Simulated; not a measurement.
ZnS (R3m), PBE with spin-orbit coupling, rigid bands: Condition of this run: biaxial stress in (111) of -4 GPa (compression positive) (the target of the relaxation). band gap 1.90 eV, N_c = 1.86e18 cm⁻³ and N_v = 1.92e19 cm⁻³ at 300 K, direction-averaged conductivity masses of 0.181 mₑ (electrons) and 0.580 mₑ (holes). Take k_BT = 0.02585 eV.

Q: What built-in voltage has an abrupt junction with N_A = 1e16 and N_D = 1e17 cm⁻³, all dopants ionised?

A: V_bi = E_g/e − (k_BT/e) ln(N_c N_v/(N_A N_D)) = 1.90 − 0.02585 × 10.48 = 1.63 V. It follows the computed gap one for one.

Q: What thermal injection velocity √(2k_BT/πm) limits a ballistic channel?

A: 1.26e7 cm/s for electrons and 7.06e6 cm/s for holes, a ratio of √(m_h/m_e) = 1.79, for dilute carriers and direction-averaged masses. Under this stress holes are much lighter along [111] than in the (111) plane, so a real channel's hole velocity depends strongly on its direction.

Q: Find the intrinsic carrier density and the intrinsic Fermi level.

A: n_i = √(N_c N_v) exp(−E_g/2k_BT) = 5.98e18 × exp(−36.75) = 6.6e2 cm⁻³. The level lies (k_BT/2) ln(N_v/N_c) = 30 meV from mid-gap (positive towards the conduction band). Each 0.1 eV added to the gap lowers n_i by a factor of 6.9.

Rigid, parabolic bands with the computed gap, which PBE makes too small, so the real n_i is far lower and V_bi higher; masses take one relaxation time for all states. Geometry: cell and atoms relaxed with PBEsol.
